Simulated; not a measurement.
Consider BaO in the rock salt structure (space group Fm-3m, No. 225; a = 5.574 Å).

Modification: cell and atoms relaxed at a pressure of 30 GPa.

Levels (PAW): PBE (420 eV, spin-orbit coupling left out); r2SCAN (500 eV, spin-orbit coupling left out); HSE06 (420 eV, scalar-relativistic without spin-orbit coupling); PBE+SOC (420 eV, spin-orbit coupling included).

One geometry, relaxed with PBE, under each level:

| level | band gap | lowest conduction level above the VBM at special points | electron mass | hole mass | pressure |
|---|---|---|---|---|---|
| PBE | 0.96 eV | X 0.96 eV; U 2.75 eV; K 2.75 eV; W 4.19 eV | 1.2 mₑ along k, 0.35 mₑ across (at X) | 0.31 mₑ along k, 2.5 mₑ across (at X) | 30.00 GPa |
| r2SCAN | … | … | 1.2 mₑ along k, 0.35 mₑ across (at X) | – | … |
| HSE06 | 2.19 eV | X 2.19 eV; U 4.07 eV; K 4.07 eV; Γ 5.76 eV | – | – | – |
| PBE+SOC | 0.92 eV | X 0.92 eV; U 2.71 eV; K 2.71 eV; W 4.13 eV | 1.2 mₑ along k, 0.35 mₑ across (at X) | 0.32 mₑ along k, 2.1 mₑ across (at X) | 29.95 GPa |

Task: Give the withheld r2SCAN results.

Result: 
- r2SCAN, band gap: 1.28 eV
- r2SCAN, lowest conduction level above the VBM at special points: X 1.28 eV; U 3.11 eV; K 3.11 eV; W 4.59 eV
- r2SCAN, pressure: 29.53 GPa

Single points use the geometry relaxed with PBE. Their cutoffs differ, which shifts pressures a little. HSE06 was sampled on its mesh, a few special points and the semilocal edge points, so its gap is an upper bound. Differences between runs with and without spin-orbit coupling are approximate. Load acts through the strain it causes; cell and atoms are relaxed under it. Effective masses come from finite differences of ±0.01 Å⁻¹. Along k means along the line from Γ to the band edge. Stability against distortions was not tested. No other phases were tried under pressure: real BaO leaves the rock salt structure well below 30 GPa, so this compressed cell is hypothetical.
